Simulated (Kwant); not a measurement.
Computed with Kwant: Hückel tight-binding model, one pz orbital an atom, one spin, coherent transport at 0 K. Conductance is in e²/h.

System: π system O=Cc1ccccc1 between two chain leads. The π system is taken as planar. Atoms are numbered from 0 in the order of the SMILES. Site energies (eV, carbon 0): [-2.4, 0.0, 0.0, 0.0, 0.0, 0.0, 0.0, 0.0]. Bonds (i, j, β in eV): (0,1,-2.4) (1,2,-2.4) (2,3,-2.4) (3,4,-2.4) (4,5,-2.4) (5,6,-2.4) (6,7,-2.4) (7,2,-2.4). Leads: chains of hopping −3.6 eV, joined by −1.2 eV to atoms 1 and 5.

Site energies and bond integrals are typed Hückel values.

Sweep values stay those of the base run.

One input was changed, with this effect: transmission at E = 0 0.027 → < 1e-12.

### Question
Which change was it?
(A) contacts moved from atoms [1, 5] to [1, 3]
(B) contacts moved from atoms [1, 5] to [3, 4]
(C) contacts moved from atoms [1, 5] to [3, 7]
(D) contacts moved from atoms [1, 5] to [3, 6]
(E) contacts moved from atoms [1, 5] to [4, 6]
(F) contacts moved from atoms [1, 5] to [4, 5]

### Answer
E, contacts moved from atoms [1, 5] to [4, 6]
